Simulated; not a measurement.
The reference is PbF2 in the fluorite structure (space group Fm-3m, No. 225; a = 5.8986 Å). Axes: x, y, z lie along the cube axes.

The change: tensile biaxial strain of 1.05 % in the plane normal to [110], as in epitaxy on a mismatched substrate; the out-of-plane cell vector and the atoms relax.

Levels (PAW): PBEsol (420 eV, no SOC); r2SCAN (500 eV, no spin-orbit coupling); HSE06 (420 eV, no spin-orbit coupling).

At the geometry relaxed with PBEsol, these levels gave the following band gaps, in shuffled order: (a) 5.71 eV, (b) 4.91 eV, (c) 4.28 eV.

Task: Match each gap to its level.

Result: (a) HSE06; (b) r2SCAN; (c) PBEsol.

A biaxial case was relaxed in a doubled cell and then solved in the primitive one. Single points use the geometry relaxed with PBEsol. HSE06 gaps are upper bounds (no full band path). With Pb present, leaving out spin-orbit coupling can change the band edges. Whether these cells are dynamically stable was not tested.
